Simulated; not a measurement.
Input and output of a self-consistent single point for CaSe (Fm-3m, 2 atoms in the cell) (unnamed code).

Computed with PBE (plane waves, PAW; the unnamed code).

```
CaSe
1.0
    0.00000     2.95747     2.95747
    2.95747     0.00000     2.95747
    2.95747     2.95747     0.00000
Ca Se
1 1
Cartesian
  0.00000   0.00000   0.00000
  2.95747   2.95747   2.95747
```

Reference input (self-consistent single point, DFT, HSE06, plane waves, default PAW files made with PBE): basis.ecutwfc = 420 eV; kpoints.mp_grid.grid = 5 5 5; hamiltonian.xc = hse06; hamiltonian.pseudopotentials = {kind: paw} (the program's default PAW files); scf.occupations.method = fixed. This run's input differs from it in these lines:

Unnamed-code input:
```diff
@@ -14,3 +14,3 @@
 hamiltonian:
-  xc: hse06
+  xc: pbe
   pseudopotentials: { kind: paw }
```

The program printed (abridged):

```
SCF iter   1: F=—  HF=-7289.995658 eV  |F-HF|=—  |Δ(HF+E_count)|=         —  Δρ=5.01e-4  dr2=1.21e-4  ethr=1.77e-3  ⟨swp⟩=4.3  Hψ=821  notcnv=0  defer=6
all-band conjugate gradients solve this SCF's bands
preconditioner: auto → none
SCF iter   2: F=—  HF=-7289.995648 eV  |F-HF|=—  |Δ(HF+E_count)|=   1.05e-5  Δρ=3.91e-4  dr2=1.57e-4  ethr=4.64e-7  ⟨swp⟩=2.3  Hψ=408  notcnv=0  defer=16
SCF iter   3: F=—  HF=-7289.995609 eV  |F-HF|=—  |Δ(HF+E_count)|=   3.86e-5  Δρ=1.18e-4  dr2=5.42e-6  ethr=4.64e-7  ⟨swp⟩=3.0  Hψ=324  notcnv=0  defer=16
SCF iter   4: F=—  HF=-7289.995621 eV  |F-HF|=—  |Δ(HF+E_count)|=   1.15e-5  Δρ=5.29e-5  dr2=6.86e-7  ethr=2.09e-8  ⟨swp⟩=2.0  Hψ=211  notcnv=0
iter 5 did not close the SCF: its close was put off for the readings that it lacked (scf_convergence_deferred on its scf_iter line)
SCF iter   5: F=-7289.995623 eV  HF=-7289.995623 eV  |F-HF|=1.28e-8  |Δ(HF+E_count)|=   2.12e-6  Δρ=1.05e-5  dr2=5.08e-8  ethr=2.64e-9  ⟨swp⟩=2.0  Hψ=237  notcnv=0
SCF iter   6: F=-7289.995623 eV  HF=-7289.995623 eV  |F-HF|=1.11e-8  |Δ(HF+E_count)|=   3.77e-8  Δρ=3.41e-6  dr2=1.20e-8  ethr=1.95e-10  ⟨swp⟩=4.4  Hψ=937  notcnv=0
SCF 1 converged in 6 iterations: F = -7289.995623 eV  dr2 = 1.20e-8
Free energy (F): -7289.995623 eV
Internal energy: -7289.995623 eV  (E = F + TS)
E sigma→0 (E₀):  -7289.995623 eV
Fermi energy:    7.081843 eV
--- Forces (eV/Å), atoms counted from 1 ---
  atom   1  Ca    -0.00000000    -0.00000000    -0.00000000
  atom   2  Se     0.00000000    -0.00000000    -0.00000000
--- Stress (GPa, compression-positive) ---
        1.125429       0.000000       0.000000
       -0.000000       1.125429       0.000000
        0.000000       0.000000       1.125429
  P = ⅓ Tr σ = 1.1254 GPa (11.254 kbar)
  The stress holds the Pulay correction. Without it, at fixed plane waves, as pw.x and ABINIT print it: P = 1.1186 GPa
```

The run converged in 6 iterations. Against the reference run the pressure goes from 0.74 to 1.13 GPa and the gap on the mesh goes from 3.107 to 2.150 eV. The full log also holds: “iter 5 did not close the SCF: its close was put off for the readings that it lacked (scf_convergence_deferred on its scf_iter line)”.

The starting cell comes from a database of computed structures (which also holds hypothetical and non-ambient phases and stackings), without a prior relaxation at this level. Its lattice was rescaled by a random factor within 2.5 % of one. The unnamed code's pressure includes its estimate of the finite-basis (Pulay) stress.
